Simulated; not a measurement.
Level of theory: PBE (plane waves to 420 eV, PAW).

Planar average of the electrostatic potential across the slab, in eV from the Fermi level, for Cl on the unreconstructed (001) (indexed on the two-atom tetragonal cell) surface of TiAl (top plane Ti), one in a 1x1 cell, started at the site 'bridge Ti-Ti (span 2.8 Å)':

(z (Å), V (eV)): (5.44, 4.40); (5.73, 4.39); (6.02, 4.38); (6.30, 4.37); (6.59, 4.35); (6.88, 4.30); (7.16, 4.22); (7.45, 4.06); (7.73, 3.78); (8.02, 3.28); (8.31, 2.41); (8.59, 0.93); (8.88, -1.77); (9.17, -6.33); (9.45, -10.13); (9.74, -11.61); (10.03, -10.60); (10.31, -7.40); (10.60, -3.66); (10.89, -3.06); (11.17, -4.87); (11.46, -5.59); (11.74, -5.67); (12.03, -5.53); (12.32, -4.38); (12.60, -2.32); (12.89, -2.92); (13.18, -6.71); (13.46, -10.17); (13.75, -11.45); (14.04, -10.32); (14.32, -7.01); (14.61, -3.25); (14.90, -2.66); (15.18, -4.61); (15.47, -5.53); (15.76, -5.64); (16.04, -5.56); (16.33, -4.70); (16.61, -2.83); (16.90, -3.61); (17.19, -7.45); (17.47, -10.73); (17.76, -11.83); (18.05, -10.51); (18.33, -6.78); (18.62, -2.83); (18.91, -3.38); (19.19, -7.42); (19.48, -10.05); (19.77, -9.27); (20.05, -5.01); (20.34, 0.55); (20.62, 3.35); (20.91, 4.32); (21.20, 4.68); (21.48, 4.81); (21.77, 4.86); (22.06, 4.88); (22.34, 4.89); (22.63, 4.89); (22.92, 4.89); (23.20, 4.89); (23.49, 4.89); (23.78, 4.89); (24.06, 4.89)

Model: 6-atom slab, 7.9 Å thick at the start under the adsorbate (thin: gaps and levels are the slab's own), 10x10x1 mesh, Fermi-Dirac 0.1 eV, dipole correction, 2 atoms held, the rest relaxed; start symmetry kept, larger cells not searched; no spin, no spin-orbit, no U, no dispersion correction.

The surface cell has an area of 7.98 Å². What dipole along the normal does the step between the two vacuum levels imply?

the top vacuum level lies 0.49 eV above the bottom one; p = −ε₀ A ΔV/e gives -0.022 e·Å a cell.
